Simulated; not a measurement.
**Predicting one run from its neighbours: the energy against the cutoff, C (P3m1, 4 atoms in the cell)**

```yaml
crystal:
  lattice:
    - [1.23369, -2.13681, 0.00000]
    - [1.23369, 2.13681, 0.00000]
    - [0.00000, 0.00000, 6.73013]
  atoms:
    - { symbol: C, position: [0.00000, 0.00000, 0.25743] }
    - { symbol: C, position: [0.00000, 0.00000, 0.75000] }
    - { symbol: C, position: [0.33333, 0.66667, 0.25000] }
    - { symbol: C, position: [0.66667, 0.33333, 0.75000] }
```

Computed with PBEsol, default PAW files made with PBE (plane waves).

Base settings: basis.ecutwfc = 420 eV; kpoints.mp_grid.grid = 15 15 5; hamiltonian.xc = pbesol; hamiltonian.pseudopotentials = {kind: paw} (the program's default PAW files); scf.occupations.method = gaussian; scf.occupations.width = 0.1 eV.

The last step of the ladder, which sets the zero, is basis.ecutwfc = 1010 eV.

The starting cell has typed, rounded lattice constants, without a prior relaxation at this level. Its lattice was rescaled by up to half a per cent. One atom was moved a little off its site on purpose.

An empirical form for the window shown: the miss falls exponentially with the largest wave vector, which goes as √cutoff: ln(ΔF) = a + b·√cutoff.

| basis.ecutwfc | √cutoff (√eV) | F less the last step's (meV/atom) | ln of it |
|---|---|---|---|
| 230 eV | 15.166 | 885.04 | 6.786 |
| 250 eV | 15.811 | ? | ? |
| 295 eV | 17.176 | 146.14 | 4.985 |
| 335 eV | 18.303 | 45.94 | 3.827 |
| 380 eV | 19.494 | 12.43 | 2.520 |

Task: Fit the line to the 4 rows given and predict the withheld one.

Result: Means: x̄ = 17.535, ȳ = 4.5295. Σ(x − x̄)(y − ȳ) = -9.985 and Σ(x − x̄)² = 10.17, so b = -0.9820 and a = ȳ − b·x̄ = 21.749; ΔF halves for each 0.71 in √cutoff. The largest residual of the fitted rows is 0.10. At x = 15.811 the line gives 6.223, that is 504 meV/atom. The run gave 517.89 meV/atom, a miss of 13.89 meV/atom (3 %). The table is a window of a longer ladder. The rows were chosen because the form fits them, the withheld one included, so this shows the method and is no test of the form.

Left out of this page: 10 runs of the series outside the window shown, repeating another row's setting, or not comparable.

Keys are those of the program.
